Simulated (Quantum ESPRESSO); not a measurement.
Quantum ESPRESSO 7.5, DFT, PBE, plane waves, SSSP 1.1.2 efficiency PBE: hBN sheet, 2x2, atoms displaced (B4N4), 8 atoms. Basis and mesh were picked for this test and aren't claimed converged.

```
Property                                                  Value
----------------------------  ---------------------------------
cell                          5.01, 5.01, 30.00 Å; 90, 90, 120°
distance to the nearest atom                     1.21 to 1.44 Å
task                                                        scf
k mesh                                                    3×3×1
ecutwfc                                                   45 Ry
ecutrho                                                  360 Ry
occupations                                               fixed
conv_thr                                               8e-09 Ry
tprnfor                                                    true
tstress                                                   false
k-point pools (-nk)                                           2
diagonalization                                 david (default)
k-points computed                                             5
bands                                                        16
electrons                                                    32
G-vectors of the density                                 507631
FFT grid                                              60×60×360
```

One run each.

All on 8 ranks. Base settings, kept where nothing else is said: mixing_mode = plain (default), mixing_beta = 0.7 (default), mixing_ndim = 8 (default). The settings tried:
- mixing_beta = 0.1
- mixing_mode = local-TF, mixing_beta = 0.2
- mixing_mode = TF, mixing_beta = 1
- mixing_mode = local-TF, mixing_beta = 0.4
- mixing_ndim = 4
- the base settings
- mixing_mode = local-TF
- mixing_beta = 1
- mixing_ndim = 16
- mixing_beta = 0.2
- mixing_mode = TF, mixing_beta = 0.4
- mixing_mode = TF, mixing_beta = 0.2
- mixing_mode = TF
- mixing_mode = local-TF, mixing_beta = 0.1
- mixing_mode = TF, mixing_beta = 0.1
- mixing_beta = 0.4
- mixing_ndim = 2

Task: Which settings need the fewest SCF iterations, which the most, and do any fail to converge?

Result: Fewest SCF iterations, with those close behind: the base settings (13); mixing_ndim = 16 (13); mixing_beta = 0.4 (14); mixing_ndim = 2 (14); mixing_beta = 1 (15). Most among those that reach the base run's result: mixing_mode = TF, mixing_beta = 0.2 (77). No convergence: mixing_mode = TF, mixing_beta = 0.1 (not converged after the 100 iterations allowed).

| setting | SCF iterations | end |
|---|---|---|
| the base settings | 13 | converged |
| mixing_ndim = 16 | 13 | converged |
| mixing_beta = 0.4 | 14 | converged |
| mixing_ndim = 2 | 14 | converged |
| mixing_beta = 1 | 15 | converged |
| mixing_beta = 0.2 | 18 | converged |
| mixing_ndim = 4 | 18 | converged |
| mixing_mode = local-TF | 24 | converged |
| mixing_beta = 0.1 | 30 | converged |
| mixing_mode = local-TF, mixing_beta = 0.4 | 30 | converged |
| mixing_mode = local-TF, mixing_beta = 0.2 | 40 | converged |
| mixing_mode = TF | 41 | converged |
| mixing_mode = TF, mixing_beta = 1 | 43 | converged |
| mixing_mode = local-TF, mixing_beta = 0.1 | 53 | converged |
| mixing_mode = TF, mixing_beta = 0.4 | 54 | converged |
| mixing_mode = TF, mixing_beta = 0.2 | 77 | converged |
| mixing_mode = TF, mixing_beta = 0.1 | 100 | not converged |
